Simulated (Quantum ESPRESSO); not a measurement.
**Short convergence ladders for In (I4/mmm, 1 atom in the cell)**

```yaml
crystal:
  lattice:
    - [-1.62987, 1.62987, 2.48243]
    - [1.62987, -1.62987, 2.48243]
    - [1.62987, 1.62987, -2.48243]
  atoms:
    - { symbol: In, position: [0.00000, 0.00000, 0.00000] }
```

Base method: PBE, PSlibrary PAW (PBE) pseudopotentials (plane waves; Quantum ESPRESSO 7.5).

Base settings: ecutwfc = 50 Ry; ecutrho = 300 Ry; occupations = smearing; smearing = fermi-dirac; degauss = 0.0073499 Ry; potentials = {In: In.pbe-dn-kjpaw_psl.1.0.0.UPF}; K_POINTS = automatic 10 10 10 0 0 0; conv_thr = 1e-10 Ry; mixing_beta = 0.4.

The count of work is k-points × plane waves × bands × iterations; it is no time. 

**Shifted k-point meshes**

Only quantities that move along the ladder and can be compared are tabulated.

```csv
K_POINTS,free energy less the last step's (meV/atom),pressure (GPa),count of work / last
automatic 2 2 2 1 1 1,1342.83,7.19,0.0015
automatic 4 4 4 1 1 1,-30.20,-0.50,0.0050
automatic 6 6 6 1 1 1,15.54,-0.07,0.013
automatic 8 8 8 1 1 1,11.39,0.23,0.026
automatic 10 10 10 1 1 1,5.25,0.09,0.045
automatic 12 12 12 1 1 1,0.05,0.19,0.073
automatic 15 15 15 1 1 1,0.16,-0.02,0.13
automatic 18 18 18 1 1 1,0.16,0.02,0.22
automatic 31 31 31 1 1 1,0.00,0.02,1.0
```

Coarsest K_POINTS that holds the pressure within 0.05 GPa of the last step, with all finer ones: automatic 15 15 15 1 1 1, at 0.13 of the last step's count of work; the step before is off by 0.17 GPa.

Coarsest K_POINTS that holds the free energy within 0.5 meV/atom of the last step, with all finer ones: automatic 12 12 12 1 1 1, at 0.073 of the last step's count of work; the step before is off by 5.2 meV/atom.

**The width of Fermi-Dirac smearing**

In this ladder: K_POINTS = automatic 16 16 16 0 0 0.

Narrow widths need finer meshes than wide ones, so the last steps can hold mesh noise.

Only quantities that move along the ladder and can be compared are tabulated; pressure and forces are left out, as mesh noise rules them at narrow widths.

```csv
degauss,free energy less the last step's (meV/atom),energy extrapolated to zero width less the last step's (meV/atom)
0.073499 Ry,-768.80,-1.20
0.036749 Ry,-190.49,1.29
0.02205 Ry,-66.52,1.37
0.0147 Ry,-28.02,0.76
0.0073499 Ry,-5.44,0.18
0.0036749 Ry,0.00,0.00
```

Widest degauss that holds the free energy within 5 meV/atom: not settled: the last two steps still differ by 5.4 meV/atom, over half the tolerance, so the ladder does not show it.

Widest degauss that holds the energy extrapolated to zero width within 1 meV/atom of the last step, with all finer ones: 0.0147 Ry; the step before is off by 1.4 meV/atom.

The extrapolation to zero width removes most of the smearing's effect on the energy.

**The mesh under tetrahedron occupations**

In this ladder: occupations = tetrahedra_opt; smearing = default; degauss = default.

Only quantities that move along the ladder and can be compared are tabulated.

| K_POINTS | free energy less the last step's (meV/atom) | pressure (GPa) | count of work / last |
|---|---|---|---|
| automatic 6 6 6 0 0 0 | 144.61 | 1.07 | 0.023 |
| automatic 7 7 7 0 0 0 | 119.80 | 0.87 | 0.034 |
| automatic 9 9 9 0 0 0 | 55.02 | 0.60 | 0.056 |
| automatic 11 11 11 0 0 0 | 29.71 | 0.19 | 0.095 |
| automatic 14 14 14 0 0 0 | 11.81 | 0.09 | 0.18 |
| automatic 17 17 17 0 0 0 | 5.62 | 0.04 | 0.30 |
| automatic 21 21 21 0 0 0 | 1.82 | 0.01 | 0.55 |
| automatic 26 26 26 0 0 0 | 0.00 | 0.00 | 1.0 |

Coarsest K_POINTS that holds the free energy within 5 meV/atom of the last step, with all finer ones: automatic 21 21 21 0 0 0; the step before is off by 5.6 meV/atom.

Coarsest K_POINTS that holds the pressure within 0.1 GPa of the last step, with all finer ones: automatic 14 14 14 0 0 0, at 0.18 of the last step's count of work; the step before is off by 0.19 GPa.

On the base run: the starting cell has typed, rounded lattice constants, without a prior relaxation at this level. Its lattice was rescaled by up to half a per cent.

Left out of this page: 2 runs of the series outside the window shown, repeating another row's setting, or not comparable.
